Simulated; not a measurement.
Start from MgSe in the wurtzite structure (space group P6_3mc, No. 186; a = 4.257 Å, c = 6.864 Å; a cell from a computed database, its experimental status unchecked).

(Cell as relaxed with PBE.)

Levels (PAW, earlier PAW set): PBE (420 eV, no spin-orbit coupling); r2SCAN (500 eV, without spin-orbit coupling).

Each level relaxes its own structure.

```tsv
base	PBE	r2SCAN
volume per atom	26.93 Å³	26.31 Å³
lattice parameter a	8.045 bohr	7.980 bohr
band gap	2.55 eV	3.35 eV
```

Perturbation: an isotropic linear strain of −4.66 %; the atoms relax in the strained cell.

| quantity | PBE | r2SCAN |
|---|---|---|
| band gap | 3.20 eV | 4.06 eV |
| electron mass | 0.19 mₑ along c, 0.21 mₑ across (at Γ) | 0.22 mₑ along c, 0.23 mₑ across (at Γ) |
| energy relative to the base (free energy F) | +86 meV/atom | +92 meV/atom |
| shift of the gap caused by the change | +0.64 eV | +0.71 eV |

PBE's band gap lies 0.86 eV below r2SCAN's; PBE's energy relative to the base lies 6.3 meV/atom below r2SCAN's; PBE's shift of the gap caused by the change lies 0.063 eV below r2SCAN's. Neither level is exact; r2SCAN is the comparison here, not a measurement.

Effective masses come from finite differences of ±0.01 Å⁻¹. No phonon test of stability was made. This is not the structure that MgSe has at room temperature and ambient pressure.
